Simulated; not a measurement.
A structure of InSe on InSe (facing atoms over hollows or bridges) off equilibrium:

```xyz
8
Lattice="4.0291 0.0000 0.0000 -2.0145 3.4893 0.0000 0.0000 0.0000 32.0600" Properties=species:S:1:pos:R:3 pbc="T T T"
Se     2.0145     1.1631     9.0000
In     0.0000     2.3262    10.2800
In     0.0000     2.3262    13.1000
Se     2.0145     1.1631    14.3800
Se    -0.6715     1.1631    17.6800
In     1.3430     2.3262    18.9600
In     1.3430     2.3262    21.7800
Se    -0.6715     1.1631    23.0600
```

These are PBE+D3(BJ) (plane waves to 420 eV, PAW) values and carry that method's errors. Scalar-relativistic, without spin–orbit coupling. Its k-point mesh 9×9×1, Fermi–Dirac width 0.01 eV. A dipole correction is on.

**Question.** What forces act on the atoms (eV/Å, in the order given)?

**Answer.** 
```csv
atom,Fx,Fy,Fz
Se1,-0.001,0.001,-0.085
In2,-0.005,0.002,0.206
In3,0.006,-0.009,-0.198
Se4,-0.074,0.006,0.062
Se5,0.074,0.006,-0.062
In6,-0.006,-0.009,0.198
In7,0.005,0.002,-0.206
Se8,0.001,0.001,0.085
```
